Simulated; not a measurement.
AlAs under load (space group R3m), r2SCAN with spin-orbit coupling, rigid bands run with an electronic-structure code. Condition of this run: uniaxial stress along [111] of -1 GPa (compression positive) (the target of the relaxation). Band gap 1.70 eV, N_c = 1.74e19 cm⁻³ and N_v = 1.33e19 cm⁻³ at 300 K, conductivity masses of 0.332 mₑ (electrons) and 0.570 mₑ (holes). Take k_BT = 0.02585 eV.

Q: What thermal injection velocity √(2k_BT/πm) limits a ballistic channel?

A: 9.34e6 cm/s for electrons and 7.13e6 cm/s for holes, a ratio of √(m_h/m_e) = 1.31, for dilute carriers.

Q: A film of it is 3 nm thick. Estimate the confinement energies in an infinite well.

A: ħ²π²/(2m t²) = 0.376 eV·nm²/(m/mₑ × t²) gives 126 meV for electrons and 73.3 meV for holes, so the gap would widen to about 1.90 eV. Finite barriers and nonparabolic bands lower this, and with several valleys or bands the heaviest mass along the normal sets the lowest level, not this average.

Q: Find the intrinsic carrier density and the intrinsic Fermi level.

A: n_i = √(N_c N_v) exp(−E_g/2k_BT) = 1.52e19 × exp(−32.88) = 8.0e4 cm⁻³. The level lies (k_BT/2) ln(N_v/N_c) = -3 meV from mid-gap (positive towards the conduction band). Each 0.1 eV added to the gap lowers n_i by a factor of 6.9.

Rigid bands with the computed gap; masses take one relaxation time for all states.
